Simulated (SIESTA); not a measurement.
SIESTA run on KSr₃ (Fm-3m, 4 atoms in the cell): self-consistent single point.

Method: LDA PW92, numerical atomic orbitals TZP, PseudoDojo LDA standard norm-conserving potentials (rewritten from UPF to PSML) (SIESTA).

```
CELL_PARAMETERS angstrom
      0.00000     4.97170     4.97170
      4.97170     0.00000     4.97170
      4.97170     4.97170     0.00000
ATOMIC_POSITIONS crystal
  K  0.00000 0.00000 0.00000
  Sr 0.25000 0.25000 0.25000
  Sr 0.75000 0.75000 0.75000
  Sr 0.50000 0.50000 0.50000
```

Reference input (self-consistent single point, DFT, LDA PW92, numerical atomic orbitals TZP, PseudoDojo LDA standard norm-conserving potentials (rewritten from UPF to PSML)): XC.functional = LDA; XC.authors = PW92; potentials = PseudoDojo LDA standard; PAO.BasisSize = TZP; PAO.EnergyShift = 0.01 Ry; MeshCutoff = 350 Ry; kgrid.MonkhorstPack = 5 5 5; OccupationFunction = FD; ElectronicTemperature = 580.23 K; MaxSCFIterations = 150; SCF.Mixer.Method = Pulay; SCF.Mixer.Weight = 0.1. This run's input differs from it in these lines:

```diff
@@ -30,5 +30,5 @@
 %block kgrid.MonkhorstPack
-    5   0   0  0.0
-    0   5   0  0.0
-    0   0   5  0.0
+    6   0   0  0.0
+    0   6   0  0.0
+    0   0   6  0.0
 %endblock kgrid.MonkhorstPack
```

Log, with long lists cut:

```
        iscf     Eharris(eV)        E_KS(eV)     FreeEng(eV)     dDmax    Ef(eV) dHmax(eV)
   scf:    1    -3604.170155    -3606.714767    -3606.742353  1.498895 -2.631560  2.588355
   scf:    2    -3606.860432    -3606.788233    -3606.815669  0.053178 -2.648392  2.254450
   scf:    3    -3607.173738    -3607.005577    -3607.031786  0.305910 -2.750777  0.221763
   scf:    4    -3607.004895    -3607.005535    -3607.031943  0.014287 -2.762187  0.152504
   scf:    5    -3607.006986    -3607.006379    -3607.032910  0.018428 -2.755228  0.022356
   scf:    6    -3607.006375    -3607.006379    -3607.032915  0.001484 -2.758324  0.010655
   scf:    7    -3607.006367    -3607.006373    -3607.032917  0.000612 -2.758373  0.006459
   scf:    8    -3607.006363    -3607.006368    -3607.032919  0.000583 -2.758302  0.000783
   scf:    9    -3607.006368    -3607.006368    -3607.032919  0.000037 -2.758315  0.000169
mix: Pulay -- inversion failed, > SVD [rank/size] 4 / 7
   scf:   10    -3607.006368    -3607.006368    -3607.032919  0.000010 -2.758314  0.000028
   scf:   11    -3607.006368    -3607.006368    -3607.032919  0.000009 -2.758317  0.000000
SCF Convergence by DM+H criterion
max |DM_out - DM_in|         :     0.0000092485
max |H_out - H_in|      (eV) :     0.0000000857
SCF cycle converged after 11 iterations

Using DM_out to compute the final energy and forces

siesta: E_KS(eV) =            -3607.0064

siesta: E_KS - E_eggbox =     -3607.0064

siesta: Atomic forces (eV/Ang):
     1   -0.000000   -0.000000   -0.000000
     2    0.000000    0.000000    0.000000
     3   -0.000000   -0.000000   -0.000000
     4   -0.000000   -0.000000   -0.000000
   Tot    0.000000    0.000000    0.000000
   Max    0.000000
   Res    0.000000    sqrt( Sum f_i^2 / 3N )
   Max    0.000000    constrained

Stress tensor Voigt[x,y,z,yz,xz,xy] (kbar):       -0.85       -0.85       -0.85        0.00        0.00        0.00
(Free)E + p*V (eV/cell)    -3606.9025
   [... lines left out ...]
siesta: FreeEng =     -3607.032919
siesta: Cell volume =        245.778536 Ang**3
siesta:           0.85013623          0.85013669  kBar
   [... lines left out ...]
              0.198   0.198
   4 10.040   2.000   1.294  -0.253   0.176   2.015   2.015   2.015   0.259
              0.259   0.259

mulliken: Qtot =       39.000

Mulliken Atomic Populations:
Atom #   charge [q] valence [e]  Species
     1    -0.396447    9.396447  K
     2     0.218315    9.781685  Sr
     3     0.218315    9.781685  Sr
     4    -0.040183   10.040183  Sr
 Total    -0.000000
```

The run converged in 11 iterations. Against the reference run the free energy goes down by 7.6 meV/atom and the pressure moves little (0.10 to 0.09 GPa).

The starting cell comes from a database of computed structures (which also holds hypothetical and non-ambient phases and stackings), without a prior relaxation at this level. Its lattice was rescaled by a random factor within 2.5 % of one. Values carry the incompleteness of an atom-centred basis.
